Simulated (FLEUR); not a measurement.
**Short convergence ladders for a (001) slab of Os (cut from a parent of space group no. 194; 4 atoms in the cell)**

```
Os
1.0
    2.71635     0.00000     0.00000
   -1.35817     2.35243     0.00000
    0.00000     0.00000    20.44758
Os
4
Cartesian
  1.35818   0.78414   7.00001
  0.00000   1.56829   9.14921
  1.35818   0.78414  11.29837
  0.00000   1.56829  13.44758
```

Base method: FLEUR with PBE, all-electron FLAPW (FLEUR, film geometry), scalar-relativistic valence.

Base settings: Kmax = 3.4 1/bohr; GmaxXC = 13.6 1/bohr; xcFunctional = pbe; jspins = 1; l_soc = F; mode = hist; fermiSmearingEnergy = 0.00367493 Htr; mesh (inpgen div1-3) = 6 6 1; inpgen gamma flag = true; Gmax = 13.6 1/bohr.

Core times come from one kind of shared machine, to one figure; runs under 30 s give none.

**The k-point mesh**

Moved along: kpt_gamma.

Only quantities that move along the ladder and can be compared are tabulated.

```csv
kpt_div,free energy less the last step's (meV/atom),largest difference of a force vector from the last step's (eV/Å),core time / last (rough)
3 3 1,614.26,0.521,0.2
5 5 1,-11.35,0.321,0.2
6 6 1,-10.00,0.309,0.2
9 9 1,-7.45,0.140,0.2
12 12 1,0.17,0.127,0.2
16 16 1,-0.18,0.010,0.3
22 22 1,-0.25,0.027,0.4
30 30 1,0.18,0.003,0.9
36 36 1,0.00,0.000,1
```

Coarsest kpt_div that holds the free energy within 5 meV/atom of the last step, with all finer ones: 12 12 1, at about 0.2 of the last step's time; the step before is off by 7.5 meV/atom.

Coarsest kpt_div that holds the forces within 0.02 eV/Å of the last step, with all finer ones: 30 30 1; the step before is off by 0.027 eV/Å.

**The setting dVac**

Moved along: dTilda.

In FLEUR's film geometry, dVac is the distance between the two planes where the vacuum regions begin, not a thickness of vacuum, and dTilda is the slightly larger period that sets the plane waves across the film. The vacuum itself is semi-infinite, so changes along this ladder show the basis, not slabs that interact.

The mesh stays at the base's, so the ladder's end is converged at best in this setting alone.

Only quantities that move along the ladder and can be compared are tabulated.

```tsv
dVac	free energy less the last step's (meV/atom)	largest difference of a force vector from the last step's (eV/Å)
17.66 bohr	-14.80	0.013
18.16 bohr	-14.85	0.032
18.66 bohr	-14.39	0.015
20.16 bohr	-13.38	0.006
21.16 bohr	-3.10	0.012
23.16 bohr	0.00	0.000
```

Coarsest dVac that holds the free energy within 5 meV/atom: not settled: the last two steps still differ by 3.1 meV/atom, over half the tolerance, so the ladder does not show it.

Coarsest dVac that holds the forces within 0.02 eV/Å: not settled: the last two steps still differ by 0.012 eV/Å, over half the tolerance, so the ladder does not show it.

Agreement of two neighbours does not show convergence: 17.66 bohr and 18.16 bohr differ by 0.05 meV/atom in the free energy, yet lie about 15 meV/atom from the last step.

On the base run: the starting cell has typed, rounded lattice constants, without a prior relaxation at this level. The slab is cut from that crystal, and its faces are unrelaxed. Its lattice was rescaled by up to half a per cent. Spin polarisation is off. Values depend on the basis (sphere radii, cutoffs, local orbitals), which need not be converged.
